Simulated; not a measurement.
Data:

End structure of the (110) surface of kesterite Cu2ZnSnS4 in its 1x1 cell (cut with top plane Cu + 2 S + Sn, bottom plane Cu + 2 S + Zn), relaxed from an ideal cut (the real face may reconstruct), with unlike faces, heights within the top plane spread over 0.06 Å in the ideal cut, from a spin-polarised start:

```yaml
crystal:
  lattice:
    - [6.69504, 0.00000, 0.00000]
    - [2.22756, 6.31360, 0.00000]
    - [0.00000, 0.00000, 30.00000]
  atoms:
    - { symbol: S, position: [0.86689, 0.86657, 0.27294] }
    - { symbol: Cu, position: [0.52567, 0.03163, 0.29197] }
    - { symbol: Zn, position: [0.04444, 0.51273, 0.29077] }
    - { symbol: S, position: [0.37759, 0.36226, 0.26983] }
    - { symbol: S, position: [0.38505, 0.85513, 0.33941] }
    - { symbol: Cu, position: [0.47931, 0.48650, 0.33265] }
    - { symbol: Sn, position: [0.99199, 0.00027, 0.33892] }
    - { symbol: S, position: [0.85000, 0.39042, 0.34173] }
    - { symbol: S, position: [0.36097, 0.37311, 0.39961] }
    - { symbol: Cu, position: [0.99450, 0.49769, 0.40392] }
    - { symbol: Zn, position: [0.49487, 0.99642, 0.40372] }
    - { symbol: S, position: [0.86932, 0.86575, 0.40733] }
    - { symbol: S, position: [0.88485, 0.36663, 0.46763] }
    - { symbol: Cu, position: [0.99513, 0.99947, 0.46836] }
    - { symbol: Sn, position: [0.49193, 0.49801, 0.46773] }
    - { symbol: S, position: [0.36190, 0.89054, 0.46962] }
    - { symbol: S, position: [0.86187, 0.87428, 0.52982] }
    - { symbol: Cu, position: [0.49498, 0.99905, 0.53304] }
    - { symbol: Zn, position: [0.99256, 0.49940, 0.53310] }
    - { symbol: S, position: [0.36754, 0.36570, 0.53611] }
    - { symbol: S, position: [0.38811, 0.86745, 0.59641] }
    - { symbol: Cu, position: [0.49300, 0.50160, 0.59752] }
    - { symbol: Sn, position: [0.99670, 0.99863, 0.59738] }
    - { symbol: S, position: [0.86077, 0.39083, 0.59875] }
    - { symbol: S, position: [0.36984, 0.37374, 0.65853] }
    - { symbol: Cu, position: [0.00620, 0.49000, 0.66348] }
    - { symbol: Zn, position: [0.49241, 0.99940, 0.66394] }
    - { symbol: S, position: [0.87338, 0.86102, 0.66456] }
    - { symbol: S, position: [0.90355, 0.37404, 0.72747] }
    - { symbol: Cu, position: [0.03877, 0.03580, 0.70866] }
    - { symbol: Sn, position: [0.50911, 0.48764, 0.73037] }
    - { symbol: S, position: [0.37680, 0.88827, 0.72912] }
```

Slab: 32 atoms, Cu8S16Sn4Zn4, 13.7 Å thick at the start; k 4x4x1, smearing 0.025 eV, dipole-corrected; all atoms relaxed; no symmetry held; spin-polarised from one start with parallel moments (other orders not tried), ending with about 0.4 μB a cell, a value that depends on the mesh; orders that need a larger cell were not tried, no spin-orbit, no U. The slab shows no gap over 0.04 eV on its mesh.

### Question
What work function of the top face does PBE give?

### Answer
5.19 eV

### Question
Predict the surface energy (mean of two unlike faces) from PBE.

### Answer
0.43 J/m²
